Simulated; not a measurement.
Base system: Rh in the fcc (Cu type) structure (space group Fm-3m, No. 225; a = 3.7816 Å; relaxed with 0.1 eV smearing). Axes: x, y, z lie along the cube axes.

Calculations: PBEsol (plane waves to 420 eV, PAW, scalar-relativistic without spin-orbit coupling).

For the base:

- Pressure: 0.0 GPa
- Shortest interatomic distance: 5.053 bohr

It is then changed as follows: the cell is stretched by 0.50 % along z with no lateral relaxation, atoms relaxed at fixed cell.

Task: What does the calculation give for the pressure after the change?

Result: The pressure (mean of the normal stresses, compression positive) goes from zero to -1.4 GPa.

Task: Predict the new energy relative to the base.

Result: The energy grows by 0.5 meV/atom.

Task: Estimate the effect on the shortest interatomic distance.

Result: The shortest interatomic distance remains 5.053 bohr.

The cells carry an imposed strain or load. No phonon test of stability was made. The final runs are not spin-polarised.

The program is an electronic-structure code.
